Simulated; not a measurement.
C, response to strain

Take C in the diamond structure (space group Fd-3m, No. 227; a = 3.5317 Å) as the base.

Strains are applied to the cell and any free atomic positions relax.

The values are results of an electronic-structure code, LDA, PAW, cutoff 420 eV, no spin-orbit coupling, not measurements.

Notes on the quantities. hole mass: degenerate bands, along [100].

| case | band gap | smallest direct gap | pressure | electron mass | hole mass |
|---|---|---|---|---|---|
| base | 4.17 eV | 5.62 eV | 0.00 GPa | 1.8 mₑ along k, 0.29 mₑ across (off the special points) | 0.29, 0.29, 0.55 mₑ (at Γ) |
| isotropic strain −2.50 % | 4.37 eV | 5.84 eV | 40.72 GPa | 1.7 mₑ along k, 0.29 mₑ across (off the special points) | 0.28, 0.28, 0.58 mₑ (at Γ) |
| isotropic strain −2.00 % | 4.33 eV | 5.80 eV | 31.60 GPa | 1.7 mₑ along k, 0.29 mₑ across (off the special points) | 0.28, 0.28, 0.57 mₑ (at Γ) |
| isotropic strain −1.50 % | 4.29 eV | 5.75 eV | 22.99 GPa | 1.7 mₑ along k, 0.29 mₑ across (off the special points) | 0.28, 0.28, 0.57 mₑ (at Γ) |
| isotropic strain −1.00 % | 4.25 eV | 5.71 eV | 14.87 GPa | 1.7 mₑ along k, 0.29 mₑ across (off the special points) | 0.28, 0.28, 0.56 mₑ (at Γ) |
| isotropic strain +0.50 % | ? | ? | ? | 1.7 mₑ along k, 0.29 mₑ across (off the special points) | ? |
| isotropic strain +1.50 % | 4.07 eV | 5.50 eV | -19.24 GPa | 1.7 mₑ along k, 0.29 mₑ across (off the special points) | 0.30, 0.30, 0.53 mₑ (at Γ) |
| isotropic strain +2.00 % | 4.04 eV | 5.46 eV | -24.89 GPa | 1.6 mₑ along k, 0.29 mₑ across (off the special points) | 0.30, 0.30, 0.52 mₑ (at Γ) |
| isotropic strain +2.50 % | 4.00 eV | 5.42 eV | -30.21 GPa | 1.6 mₑ along k, 0.29 mₑ across (off the special points) | 0.30, 0.30, 0.52 mₑ (at Γ) |
| isotropic strain +3.00 % | 3.97 eV | 5.38 eV | -35.20 GPa | 1.6 mₑ along k, 0.29 mₑ across (off the special points) | 0.31, 0.31, 0.51 mₑ (at Γ) |

Q: Some entries are withheld; estimate them.

A: 
- isotropic strain +0.50 %, band gap: 4.14 eV
- isotropic strain +0.50 %, smallest direct gap: 5.58 eV
- isotropic strain +0.50 %, pressure: -6.81 GPa
- isotropic strain +0.50 %, hole mass: 0.29, 0.29, 0.54 mₑ (at Γ)

Effective masses come from finite differences of ±0.01 Å⁻¹. Along k means along the line from Γ to the band edge. No phonon test of stability was made.
